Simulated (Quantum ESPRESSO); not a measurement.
Output of a Quantum ESPRESSO run (abridged):

```
     Message from routine setup:
     using ibrav=0 with symmetry is DISCOURAGED, use correct ibrav instead
     G-vector sticks info
     --------------------
     sticks:   dense  smooth     PW     G-vecs:    dense   smooth      PW
     Sum        1371    1371    393                47439    47439    7401

     bravais-lattice index     =            0
     lattice parameter (alat)  =       5.3183  a.u.
     unit-cell volume          =     411.6395 (a.u.)^3
     number of atoms/cell      =            8
     number of atomic types    =            3
     number of electrons       =        60.00
     number of Kohn-Sham states=           36
     kinetic-energy cutoff     =      90.0000  Ry
     charge density cutoff     =     360.0000  Ry
     scf convergence threshold =      1.0E-10
     mixing beta               =       0.7000
     number of iterations used =            8  plain     mixing
     Exchange-correlation= PBESOL
                           (   1   4  10   8   0   0   0)

     crystal axes: (cart. coord. in units of alat)
               a(1) = (   1.000000   0.000000   0.000000 )
               a(2) = (   0.000000   1.687231   0.000000 )
               a(3) = (   0.000000   0.000000   1.621914 )

     reciprocal axes: (cart. coord. in units 2 pi/alat)
               b(1) = (  1.000000  0.000000  0.000000 )
               b(2) = (  0.000000  0.592687  0.000000 )
               b(3) = (  0.000000  0.000000  0.616556 )

     ./Ti.upf
     Pseudo is Norm-conserving + core correction, Zval = 12.0
     Using radial grid of 1586 points,  6 beta functions with:

     ./Fe.upf
     Pseudo is Norm-conserving + core correction, Zval = 16.0
     Using radial grid of 1426 points,  6 beta functions with:

     ./H.upf
     Pseudo is Norm-conserving, Zval =  1.0
     Using radial grid of 1180 points,  3 beta functions with:

     atomic species   valence    mass     pseudopotential
     Ti               12.00    47.86700     Ti( 1.00)
     Fe               16.00    55.84500     Fe( 1.00)
     H                 1.00     1.00800     H ( 1.00)

      4 Sym. Ops. (no inversion) found ( 2 have fractional translation)

   Cartesian axes

     site n.     atom                  positions (alat units)
         1        Ti     tau(   1) = (   0.5000000   0.5058657   0.4702577  )
         2        Ti     tau(   2) = (   0.5000000   1.1813655   1.2812145  )
         3        Fe     tau(   3) = (   0.0000000   0.3155628   1.2807928  )
         4        Fe     tau(   4) = (   0.0000000   1.3716683   0.4698360  )
         5        H      tau(   5) = (   0.5000000   1.5732756   0.7290826  )
         6        H      tau(   6) = (   0.5000000   0.1139556   1.5400395  )
         7        H      tau(   7) = (   0.0000000   0.8074414   0.8966750  )
         8        H      tau(   8) = (   0.0000000   0.8797898   0.0857181  )

     number of k points=    45  Fermi-Dirac smearing, width (Ry)=  0.0100
                       cart. coord. in units 2pi/alat
        k(    1) = (   0.0000000   0.0000000   0.0000000), wk =   0.0100000
        k(    2) = (   0.0000000   0.0000000   0.1233111), wk =   0.0200000
        k(    3) = (   0.0000000   0.0000000   0.2466222), wk =   0.0200000
   [... 42 lines left out ...]

     Dense  grid:    47439 G-vectors     FFT dimensions: (  36,  60,  54)

     Initial potential from superposition of free atoms

     starting charge      59.9963, renormalised to      60.0000

     Self-consistent Calculation

     iteration #  1     ecut=    90.00 Ry     beta= 0.70
     Davidson diagonalization with overlap
     ethr =  1.00E-02,  avg # of iterations =  2.1

     total energy              =    -741.73197869 Ry
     estimated scf accuracy    <       1.54508745 Ry

     iteration #  2     ecut=    90.00 Ry     beta= 0.70
     Davidson diagonalization with overlap
     ethr =  2.58E-03,  avg # of iterations =  8.6

     total energy              =    -738.64074420 Ry
     estimated scf accuracy    <      87.16739677 Ry

     iteration #  3     ecut=    90.00 Ry     beta= 0.70
     Davidson diagonalization with overlap
     ethr =  2.58E-03,  avg # of iterations =  8.9

     total energy              =    -742.77286332 Ry
     estimated scf accuracy    <       0.44803949 Ry

   [... 9 blocks of this kind left out ...]

     iteration # 13     ecut=    90.00 Ry     beta= 0.70
     Davidson diagonalization with overlap
     ethr =  1.61E-10,  avg # of iterations =  4.3

     total energy              =    -742.86363850 Ry
     estimated scf accuracy    <          7.6E-09 Ry

     iteration # 14     ecut=    90.00 Ry     beta= 0.70
     Davidson diagonalization with overlap
     ethr =  1.26E-11,  avg # of iterations =  4.1

     End of self-consistent calculation

          k = 0.0000 0.0000 0.0000 (  5933 PWs)   bands (ev):

   -70.9548 -70.9504 -41.1523 -41.1136 -37.2609 -37.2560 -37.1778 -37.1665
   -37.0375 -37.0351 -17.6741 -17.6599 -17.5061 -17.4676 -17.2282 -17.1978
     4.8986   8.6230   8.7085   9.8225  12.0349  12.1686  13.1031  14.1935
    14.2973  14.5347  14.5396  14.7936  14.8815  14.9722  15.5975  15.7871
    16.1020  17.3835  17.9128  18.0136

          k = 0.0000 0.0000 0.1233 (  5906 PWs)   bands (ev):

   -70.9543 -70.9508 -41.1490 -41.1177 -37.2604 -37.2564 -37.1762 -37.1673
   -37.0371 -37.0349 -17.6707 -17.6564 -17.5071 -17.4789 -17.2254 -17.2008
     5.2036   8.3736   8.7262   9.2628  12.2461  12.7521  13.0797  14.2990
    14.3270  14.4444  14.4771  14.8286  14.9252  15.0660  15.5087  15.6065
    16.2219  17.2158  17.7481  17.9825

   [... 43 blocks of this kind left out ...]

     the Fermi energy is    15.4800 ev

!    total energy              =    -742.86363850 Ry
     estimated scf accuracy    <          2.7E-11 Ry
     smearing contrib. (-TS)   =      -0.02278736 Ry
     internal energy E=F+TS    =    -742.84085114 Ry

     The total energy is F=E-TS. E is the sum of the following terms:
     one-electron contribution =    -317.67328613 Ry
     hartree contribution      =     187.82487784 Ry
     xc contribution           =    -108.00073434 Ry
     ewald contribution        =    -504.99170852 Ry

     convergence has been achieved in  14 iterations

     Forces acting on atoms (cartesian axes, Ry/au):

     atom    1 type  1   force =     0.00000000   -0.00169725    0.00127434
     atom    2 type  1   force =     0.00000000    0.00169725    0.00127434
     atom    3 type  2   force =     0.00000000   -0.00052295    0.00076798
     atom    4 type  2   force =     0.00000000    0.00052295    0.00076798
     atom    5 type  3   force =     0.00000000   -0.00386192   -0.00209970
     atom    6 type  3   force =     0.00000000    0.00386192   -0.00209970
     atom    7 type  3   force =     0.00000000    0.00246159    0.00005739
     atom    8 type  3   force =     0.00000000   -0.00246159    0.00005739

     Total force =     0.007843     Total SCF correction =     0.000019

          total   stress  (Ry/bohr**3)                   (kbar)     P=      -76.13
  -0.00052503   0.00000000   0.00000000          -77.23        0.00        0.00
   0.00000000  -0.00052537   0.00000000            0.00      -77.28        0.00
   0.00000000   0.00000000  -0.00050213            0.00        0.00      -73.87

   JOB DONE.
```

What input produced this log?

Other spellings and defaults could give the same log, and not every line can be read from it. The input that was run (DFT, PBEsol, plane waves, PseudoDojo standard norm-conserving (PBESOL) pseudopotentials):

```fortran
&CONTROL
  calculation = 'scf'
  prefix = 'pwscf'
  outdir = './out'
  pseudo_dir = './'
  tprnfor = .true.
  tstress = .true.
/
&SYSTEM
  ibrav = 0
  nat = 8
  ntyp = 3
  ecutwfc = 90
  occupations = 'smearing'
  smearing = 'fermi-dirac'
  degauss = 0.0099958
/
&ELECTRONS
  conv_thr = 1.0d-10
/
ATOMIC_SPECIES
Ti    47.8670  Ti.upf
Fe    55.8450  Fe.upf
H      1.0080  H.upf
CELL_PARAMETERS {angstrom}
   2.814315000     0.000000000     0.000000000
   0.000000000     4.748400000     0.000000000
   0.000000000     0.000000000     4.564576000
ATOMIC_POSITIONS {crystal}
Ti    0.500000000    0.299820000    0.289940000
Ti    0.500000000    0.700180000    0.789940000
Fe    0.000000000    0.187030000    0.789680000
Fe    0.000000000    0.812970000    0.289680000
H     0.500000000    0.932460000    0.449520000
H     0.500000000    0.067540000    0.949520000
H     0.000000000    0.478560000    0.552850000
H     0.000000000    0.521440000    0.052850000
K_POINTS {automatic}
8 5 5  0 0 0
```

The starting cell comes from a database of computed structures (which also holds hypothetical and non-ambient phases and stackings), without a prior relaxation at this level. Its lattice was rescaled by a random factor within 2.5 % of one. Spin polarisation is off. With a pressure of about -8 GPa the cell is away from its equilibrium volume at this level.
